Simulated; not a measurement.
Model: C(100) 2x1 dimer surface, 2 rows of 3 dimers, 6 layers, bottom layer H-capped and fixed, every top atom capped by H; cell 10.1 x 7.5 Å; about 4 Å thick over the host's atoms, 24 atoms held. All values below come from PBE-D3(BJ) (plane waves to 420 eV, PAW). k mesh 1 x 2 x 1. The slab states were run without spin polarisation. A thicker slab, a larger cell or a denser mesh can move such energies by a tenth of an eV or more. Barriers come from a climbing-image nudged elastic band between relaxed ends, or a saddle search from its top (force threshold 0.05 eV/Å), without zero-point or thermal terms. The program's default check of the saddle order raised no doubt, which doesn't prove first order. The ends were relaxed from one prepared geometry each.

The reaction: the surface fragment of AlH3 exchanges a second ligand with a neighbouring C-H group, starting from the surface left by an earlier step (AlH3 exchanges a ligand with a surface C-H group and H2 forms), after H2 has left.

The tables list only some of the atoms around the reacting site; the rest of the slab, including the carbon that holds H(63), is left out.

Start:

```
atom    x (Å)  y (Å)  z (Å)
------  -----  -----  -----
C(49)   7.735  0.626  6.355
C(50)   5.735  1.886  5.543
C(51)   8.091  1.887  5.545
C(52)   6.914  1.889  4.596
C(53)   9.429  1.888  4.672
H(63)   5.669  0.602  7.358
C(64)   6.060  3.144  6.398
C(65)   7.738  3.144  6.368
C(66)   5.735  4.402  5.543
C(67)   8.091  4.400  5.545
C(68)   6.914  4.398  4.596
H(78)   8.199  3.144  7.369
C(81)   7.735  5.661  6.355
H(94)   8.156  5.664  7.370
Al(a0)  5.164  3.144  8.179
H(a2)   4.817  1.797  8.968
H(a3)   4.844  4.489  8.981
```

End:

| atom | x (Å) | y (Å) | z (Å) |
|---|---|---|---|
| C(49) | 7.745 | 0.627 | 6.350 |
| C(50) | 5.724 | 1.888 | 5.543 |
| C(51) | 8.109 | 1.888 | 5.543 |
| C(52) | 6.916 | 1.893 | 4.599 |
| C(53) | 9.436 | 1.884 | 4.666 |
| H(63) | 5.648 | 0.620 | 7.361 |
| C(64) | 6.020 | 3.144 | 6.367 |
| C(65) | 7.813 | 3.144 | 6.367 |
| C(66) | 5.727 | 4.400 | 5.550 |
| C(67) | 8.106 | 4.400 | 5.550 |
| C(68) | 6.916 | 4.397 | 4.602 |
| H(78) | 6.907 | 5.125 | 9.133 |
| C(81) | 7.742 | 5.662 | 6.352 |
| H(94) | 8.183 | 5.664 | 7.361 |
| Al(a0) | 6.917 | 2.935 | 8.069 |
| H(a2) | 6.917 | 2.282 | 9.529 |
| H(a3) | 6.915 | 4.668 | 9.741 |

Task: Give the geometry at the top of the path.

Result: 
```
atom    x (Å)  y (Å)  z (Å)
------  -----  -----  -----
C(49)    7.75   0.62   6.34
C(50)    5.73   1.89   5.54
C(51)    8.10   1.88   5.55
C(52)    6.92   1.89   4.59
C(53)    9.43   1.89   4.67
H(63)    5.65   0.61   7.36
C(64)    6.07   3.15   6.35
C(65)    7.76   3.13   6.37
C(66)    5.73   4.41   5.55
C(67)    8.10   4.40   5.56
C(68)    6.92   4.40   4.60
H(78)    8.03   3.92   8.05
C(81)    7.74   5.67   6.35
H(94)    8.18   5.72   7.35
Al(a0)   6.72   2.83   8.15
H(a2)    6.88   1.85   9.38
H(a3)    7.58   4.27   8.77
```
It lies 2.42 eV over the start.

Here AlH3 is the monomer.
